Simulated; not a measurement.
The parent structure is Ni$_{2}$Si (space group P6_3/mmc, No. 194; a = 3.869 Å, c = 4.917 Å; non-magnetic). Axes: x lies along a and z along c of the hexagonal cell.

Calculations: PBEsol, scalar-relativistic without spin-orbit coupling.

Before the change:

- Volume per atom: 10.62 Å³

Perturbation: tensile biaxial strain of 4.81 % in the plane normal to [001], as in epitaxy on a mismatched substrate; the out-of-plane cell vector and the atoms relax.

**Question.** Predict the new volume per atom.

**Answer.** The volume per atom grows by 0.76 Å³ to 11.38 Å³.

Without a gap, meshes like the base's 14×14×10 leave anisotropic stresses uncertain by several tenths of a GPa, and small strain energies with them. Stability against distortions was not tested. Starting moments died away, wholly or in part, for the base; another magnetic solution may exist. The final runs are not spin-polarised.
